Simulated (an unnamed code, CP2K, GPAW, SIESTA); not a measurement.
## Code comparison for Sr2CdCuS2O2 (I-4m2, 8 atoms in the cell)

Self-consistent single point.

```xyz
8
Lattice="-1.9739 1.9739 9.7484 1.9739 -1.9739 9.7484 1.9739 1.9739 -9.7484" Properties=species:S:1:pos:R:3 pbc="T T T"
Sr     0.0000     0.0000    11.4606
Sr     0.0000     0.0000     8.0362
Cd     1.9739     0.0000     4.8742
Cu     0.0000     0.0000     0.0000
S      0.0000     0.0000    16.3106
S      0.0000     0.0000     3.1862
O      1.9739     0.0000     9.7248
O      1.9739     0.0000     0.0236
```

All programs got the same cell, k-point mesh and kind of occupations (in the unnamed code's words: kpoints.mp_grid.grid = 5 5 5; scf.occupations.method = fermi_dirac; scf.occupations.width = 0.05 eV); potentials, basis and cutoffs are each program's usual ones.

```csv
code,model,pressure (GPa),largest force (eV/Å),k-points,cutoff
GPAW,"LDA (Perdew-Wang 92), GPAW PAW datasets LDA (gpaw-data 1.0.1)",–,0.361,18,950 eV
CP2K,"LDA (Pade form), GPW, DZVP-MOLOPT-SR-GTH basis, GTH-PADE potentials (GTH_POTENTIALS)",-5.73,0.255,63,grid 600 Ry
unnamed code,"LDA (PW92), PAW files made with PBE",-7.28,0.402,18,default
SIESTA,"LDA PW92, numerical atomic orbitals DZP, PseudoDojo LDA standard norm-conserving potentials (rewritten from UPF to PSML)",-6.95,0.393,63,grid 400 Ry
```

Size of the force on each atom (eV/Å):

```json
[
 {"code": "GPAW", "Sr1": "0.361", "Sr2": "0.361", "Cd3": "0.000", "Cu4": "0.000", "S5": "0.205", "S6": "0.205", "O7": "0.017", "O8": "0.017"},
 {"code": "CP2K", "Sr1": "0.255", "Sr2": "0.255", "Cd3": "0.000", "Cu4": "0.000", "S5": "0.018", "S6": "0.018", "O7": "0.023", "O8": "0.023"},
 {"code": "unnamed code", "Sr1": "0.402", "Sr2": "0.402", "Cd3": "0.000", "Cu4": "0.000", "S5": "0.169", "S6": "0.169", "O7": "0.018", "O8": "0.018"},
 {"code": "SIESTA", "Sr1": "0.342", "Sr2": "0.342", "Cd3": "0.000", "Cu4": "0.000", "S5": "0.393", "S6": "0.393", "O7": "0.040", "O8": "0.040"}
]
```

A dash marks a value that a program does not give, or that is left out as unsure.

The spread over the programs that give each value: pressure within 1.55 GPa; largest force within 0.147 eV/Å.

The starting cell comes from a database of computed structures (which also holds hypothetical and non-ambient phases and stackings), without a prior relaxation at this level. On the unnamed code's run: Spin polarisation is off; with an odd number of electrons in the cell that forces a metal, and a magnetic state may lie lower. In the base run, with a pressure of about -7 GPa the cell is away from its equilibrium volume at this level.

Task: Why do the programs differ, and what cannot be compared?

Result: Differences of this kind can come from the potentials, where these differ, and from what each basis and cutoff leave unconverged. The valence holds different numbers of electrons (GPAW 67, CP2K 67, the unnamed code 83, SIESTA 83). The zero of total energies and Fermi levels follows the potentials and each program's conventions, so they are not compared here. CP2K and SIESTA use small atom-centred bases, whose incompleteness enters pressures, forces and empty levels differently from a plane-wave cutoff. The unnamed code's pressure is given at a fixed set of plane waves, as the other plane-wave codes print theirs; with its correction for the finite basis it is -7.12 GPa. The pressure of GPAW is left out: its cutoff lies under the one at which its stress was checked. The programs reduce the same mesh by symmetry to different extents, which changes the work and not the result.

Left out of this page: Quantum ESPRESSO, ABINIT and FLEUR (stopped by limits of time or memory).

Keys are those of the unnamed code.
